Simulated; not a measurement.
Fe: thickness series

Consider Fe in the bcc (W type) structure (space group Im-3m, No. 229; a = 2.832 Å; ferromagnetic). Axes: x, y, z lie along the cube axes.

Free-standing slabs (1 atom(s) a layer) normal to [110] with 15 Å of vacuum; in-plane cell held at bulk.

Calculations: PBE (PAW, scalar-relativistic without spin-orbit coupling), earlier PAW set.

Notes on the quantities. excess energy per area of both faces: slab less bulk energy over the cell's area: twice a surface energy; uncertain by up to 0.2 J/m²; layer's space group: with vacuum.

```json
[
 {"change": "base", "excess energy per area of both faces": "–", "largest site moment": "2.22 μB", "thickness between the outermost nuclei": "–", "layer's space group": "–"},
 {"change": "1 layer", "excess energy per area of both faces": "–", "largest site moment": "…", "thickness between the outermost nuclei": "–", "layer's space group": "Cmmm (No. 65)"},
 {"change": "2 layers", "excess energy per area of both faces": "4.94 J/m²", "largest site moment": "2.59 μB", "thickness between the outermost nuclei": "1.97 Å", "layer's space group": "Cmme (No. 67)"},
 {"change": "3 layers", "excess energy per area of both faces": "5.0 J/m²", "largest site moment": "2.62 μB", "thickness between the outermost nuclei": "4.04 Å", "layer's space group": "Cmmm (No. 65)"},
 {"change": "4 layers", "excess energy per area of both faces": "5.0 J/m²", "largest site moment": "2.56 μB", "thickness between the outermost nuclei": "6.01 Å", "layer's space group": "Cmme (No. 67)"},
 {"change": "5 layers", "excess energy per area of both faces": "5.1 J/m²", "largest site moment": "2.55 μB", "thickness between the outermost nuclei": "8.01 Å", "layer's space group": "Cmmm (No. 65)"},
 {"change": "6 layers", "excess energy per area of both faces": "5.0 J/m²", "largest site moment": "2.54 μB", "thickness between the outermost nuclei": "9.99 Å", "layer's space group": "Cmme (No. 67)"},
 {"change": "7 layers", "excess energy per area of both faces": "5.0 J/m²", "largest site moment": "2.56 μB", "thickness between the outermost nuclei": "12.00 Å", "layer's space group": "Cmmm (No. 65)"}
]
```

Task: Some entries are withheld; estimate them.

Result: 
- 1 layer, largest site moment: 2.81 μB

Other magnetic orders, which the real material may have, were not ruled out. Slab and bulk use different k-meshes, which limits the precision of the excess energy. No phonon test of stability was made.
